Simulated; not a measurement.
Start from a 12-atom supercell of As in the A7 type structure (space group R-3m, No. 166; a = 3.7835 Å, c = 10.1093 Å (hexagonal axes); layered) at its relaxed geometry.

Level of theory: PBE-D3(BJ), no SOC.

For the base:

| Item | Result |
|---|---|
| Pressure | 0.0 GPa |

Modification: a neutral Pd on a As site, atoms relaxed at fixed cell, starting from a slightly rattled geometry.

Tabulated Pauling electronegativity and covalent radius: As 2.18, 1.19 Å; Pd 2.20, 1.39 Å.

What happens to the shift of the substituted atom off its lattice site?

The shift of the substituted atom off its lattice site is 0.20 Å.

What does the calculation give for the largest displacement of a host atom from its site in the perfect cell after the change?

The largest displacement of a host atom from its site in the perfect cell is 0.17 Å.

Estimate the effect on the pressure.

The pressure goes from zero to -3.3 GPa.

The cell is small, so the values are those of an ordered compound at a high defect concentration; dilute-limit values will differ. The mesh was chosen for an insulator and is coarse for the gapless case. All final runs are without spin polarisation. The defect cell is not spin-polarised.
